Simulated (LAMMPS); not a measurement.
Symmetric tilt boundaries about [1-10] in CdTe (zinc blende) at 0 K, each the lowest of many starting structures.

All values are model results, not measurements: classical force field (static), pair style bop, file CdZnTe_v2.bop.table; code LAMMPS.

```
rotation (°)      energy   Σ  excess volume  plane
------------  ----------  --  -------------  -----
38.9          0.635 J/m²   9         0.33 Å  (114)
70.5          0.638 J/m²   3        -0.03 Å  (112)
130           0.533 J/m²  11         0.70 Å  (332)
```

Caution (rows 38.9; 130): the lowest energy was reached by under three starts, so a lower structure may have been missed.

Caution: in zinc blende a boundary also has a polarity, which the axes of the two grains fix.
